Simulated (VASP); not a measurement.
## BN: stress against strain

BN (layered hexagonal, P6_3/mmc, 10.456 Å³/atom and stress up to 0.29 GPa left in the incompletely relaxed cell, c along z) under a strain ε along c (axis z), the other axes held. PBE in VASP (plane waves, PAW), 600 eV, 18×18×6 Γ-centred mesh, Gaussian smearing 0.05 eV; ions are relaxed, or left where forces stay under 0.02 eV/Å, within the symmetry of each cell. Against the start cell, which lies near the measured one, the relaxed cell differs by 15.7 % in volume and 14.8 % in c; the values below rest on it. Stress is positive for a compressed cell.

Here s stands for strain and y for stress zz.

```csv
strain (%),stress zz (GPa)
-3.00,?
-1.50,0.30
-1.00,0.26
-0.50,0.22
0.00,0.18
0.50,0.15
1.00,0.12
1.50,0.09
```

The 7 complete rows are fitted with a straight line, y against s. Means: s 0, y 0.189. About the means, the sum of products is -0.49000 and the sum of squares of s is 7.0000; the slope is their ratio. Least squares gives y = 0.189 - 0.0700·s. Residuals (row less fit): 0.006, 0.001, -0.004, -0.009, -0.004, 0.001, 0.006; standard error 0.006 (degrees of freedom: 5). The slope gives a stiffness along c of 7.0 ± 0.2 GPa (± standard error of the fit, which holds the terms cut off). The relaxation stopped short of the PBE minimum: at zero strain the cell is still compressed along c, by 0.18 GPa. So this is the stiffness at this cell, not the elastic constant C33 at PBE's equilibrium, nor that of real BN, whose layers lie closer together.

Task: What does the fit predict for y at s = -3.00, and how far is the calculated value from it?

Result: y = 0.189 - 0.0700 × (-3.0) = 0.399 GPa. The calculation gives 0.45 GPa, 0.051 GPa above the prediction (14.2 % of the range of y in the table). The row lies outside the fitted rows, so this is an extrapolation. From the scatter of the fitted rows alone, a prediction at this place has a standard error of 0.010 GPa, so the miss is 5.1 times that.

A polynomial of degree 2 through the 12 other runs of the series gives 0.44 there, so most of the miss is curvature that the fit leaves out. For BN: without a dispersion term in the relaxation, distances and binding between the weakly bound layers, chains or molecules are unreliable, and so is what depends on them. Rows are the converged runs of the series near zero and its far end, less any whose ions stayed unrelaxed beside relaxed ones; series whose fitted rows scatter by over a few per cent of the range, as at a crossing or softening among them, aren't shown in this form. Most that stay on the fit to the last digits aren't either.
